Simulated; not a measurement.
Consider ZnS in the wurtzite structure (space group P6_3mc, No. 186; a = 3.845 Å, c = 6.306 Å). Axes: x lies along a and z along c of the hexagonal cell.

Level of theory: PBE, PAW, 420 eV (spin-orbit coupling left out), earlier PAW set.

The change: a pure shear with ε_xy = ε_yx = 0.0310, atoms relaxed at fixed cell.

Q: Predict the stress tensor and what it implies for the stiffness.

A: Stress of the strained cell less that of the base (GPa, compression positive):
```
  -0.09   -1.98    0.00
  -1.98    0.15    0.00
   0.00    0.00   -0.07
```

Then −Δσ/γ with γ = 2ε = 0.0620 gives secant stiffness values (nonlinear terms included at this strain): C66 ≈ 32 GPa.

As a check, the harmonic strain energy −½ V₀ Δσ:ε is 7.7 meV/atom; the computed energy rise is 7.8 meV/atom.

Stability against distortions was not tested.
